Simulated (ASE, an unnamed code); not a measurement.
A thermal frame of CuGaSe2 (chalcopyrite), cell Ga16Cu16Se32, with the crystal as the starting point [in the CHGNet run: it stayed crystalline; mean temperature 298 K (target 300 K); density 5.30 g/cm³, volume +5 % from the start crystal's], from MD with the machine-learned potential CHGNet 0.3.0 in ASE at 300 K. DFT level: PBE, large-core Se (plane waves, PAW; the unnamed code).

```yaml
plane_wave_cutoff: 420 eV
k-points: Γ only
Fermi-Dirac width: 0.026 eV
spin: not polarised; no spin-orbit coupling
```

A check of the k-sampling: on the last frame of the same run a denser mesh moved the PBE, large-core Se forces by 0.038 eV/Å rms, the static pressure by -0.57 GPa and the free energy by -46 meV/atom. Warnings of the run: datasets by core. CHGNet's forces on these frames are only 0.67 times the DFT ones, so the atoms are displaced more than DFT's own dynamics would at this temperature.

```xyz
64
Lattice="11.4022 0.0000 0.0000 0.0000 11.3674 0.0000 0.0000 0.0000 11.2526" Properties=species:S:1:pos:R:3 pbc="T T T"
Ga     2.6373     2.7262     0.1686
Ga     2.7140     0.0930     2.5936
Cu    -0.5161    -0.2838    -0.0045
Cu    -0.2494     2.5784     2.9450
Se     4.0045     4.3119     1.2477
Se     1.1314     4.1470     4.2086
Se     1.0770     1.2351     1.3038
Se     4.0306     1.4296     4.0528
Ga    -0.2245    -0.1153     5.4862
Ga    -0.2214     2.7951     8.2651
Cu     3.0193     2.6838     5.6182
Cu     2.6735    -0.0323     8.5001
Se     1.3001     1.2970     6.9105
Se     3.9375     1.2681     9.9595
Se     4.1664     4.1250     7.1602
Se     1.0160     3.9974     9.7820
Ga     2.6581     8.2993    -0.1684
Ga     2.6226     5.5133     2.8387
Cu    -0.3542     5.4628    -0.0765
Cu     0.2096     8.3150     2.7376
Se     4.0564     9.9626     1.2916
Se     1.4441     9.8217     4.1263
Se     1.2723     6.8387     1.0877
Se     4.0434     7.0861     4.2192
Ga    -0.3386     5.6573     5.6682
Ga    -0.1310     8.3433     8.4578
Cu     2.5696     8.3597     5.4784
Cu     2.6558     5.5017     8.3626
Se     1.3133     6.9023     6.9106
Se     4.0973     6.9135     9.6071
Se     4.1685    10.0836     7.1162
Se     1.3715     9.7897     9.8111
Ga     8.4423     2.6233     0.1496
Ga     8.2559    -0.1630     2.9259
Cu     5.5676    -0.1148    -0.1668
Cu     5.5322     2.9449     2.7237
Se     9.6420     4.3655     1.6027
Se     6.7373     4.3634     4.0694
Se     6.8237     1.3093     1.3171
Se     9.6176     1.3457     4.4002
Ga     5.6353     0.1018     5.5777
Ga     5.4814     2.6398     8.6486
Cu     8.2519     3.0499     5.4736
Cu     8.4185    -0.0319     8.2276
Se     6.9372     1.5050     6.9587
Se     9.8832     1.1830     9.8642
Se     9.7352     4.1940     7.0362
Se     7.0291     4.1510     9.9375
Ga     8.3061     8.3620     0.0172
Ga     8.3008     5.9355     2.9456
Cu     5.4602     5.5590    -0.1686
Cu     5.4066     8.4452     2.8290
Se     9.6338     9.7775     1.5479
Se     6.7536     9.7687     4.2584
Se     6.9245     6.9770     1.2819
Se     9.9693     7.3592     4.2755
Ga     5.3212     5.6553     5.6387
Ga     5.6628     8.5298     8.2267
Cu     8.2419     8.4121     5.6638
Cu     8.4563     5.6659     8.4389
Se     6.9469     6.8475     6.9134
Se     9.7637     7.0742     9.8212
Se     9.9162     9.6807     6.9625
Se     7.0260     9.9469     9.7252
```

Forces from the machine-learned potential CHGNet 0.3.0 on some atoms (eV/Å):

```json
[
 {"atom": "Cu20", "Fx Fy Fz": "-0.197 0.051 -0.136"},
 {"atom": "Se32", "Fx Fy Fz": "-0.804 0.490 -0.158"},
 {"atom": "Ga34", "Fx Fy Fz": "-0.242 0.318 -0.142"},
 {"atom": "Cu43", "Fx Fy Fz": "-0.161 -0.050 0.079"},
 {"atom": "Se53", "Fx Fy Fz": "0.521 -0.191 -0.092"},
 {"atom": "Se62", "Fx Fy Fz": "0.034 -0.523 0.164"}
]
```

Give the DFT forces on the same atoms (eV/Å).


```csv
atom,Fx Fy Fz
Cu20,-0.009 0.052 -0.227
Se32,-1.215 0.420 -0.282
Ga34,-0.389 0.491 -0.247
Cu43,-0.232 0.036 0.099
Se53,0.645 -0.323 -0.165
Se62,0.021 -0.540 0.269
```
